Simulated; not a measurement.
Take Mg2Ge in the anti-fluorite structure (space group Fm-3m, No. 225; a = 6.421 Å) as the base. Axes: x, y, z lie along the cube axes.

Computed with PBE, no spin-orbit coupling.

Strains are applied to the cell and any free atomic positions relax.

One change was made to it. Results:

```tsv
quantity	base	after
shortest interatomic distance	2.780 Å	2.772 Å
band gap	0.17 eV	0.12 eV
energy relative to the base (free energy F)	0 meV/atom	+0.4 meV/atom
```

Q: Which of these changes matches the shifts?
(A) tensor shear ε_xy = +2.00 %
(B) tensor shear ε_xy = +1.43 %
(C) tensor shear ε_xy = +0.57 %
(D) tensor shear ε_xy = +1.71 %

A: C, tensor shear ε_xy = +0.57 %. For comparison, the band gap in the other runs: tensor shear ε_xy = +1.71 % gives zero; tensor shear ε_xy = +2.00 % gives zero; tensor shear ε_xy = +1.43 % gives zero.

The mesh was chosen for an insulator and is coarse for the gapless case. No phonon test of stability was made. All final runs are without spin polarisation. The zero or small gap of Mg2Ge can change with the level of theory.
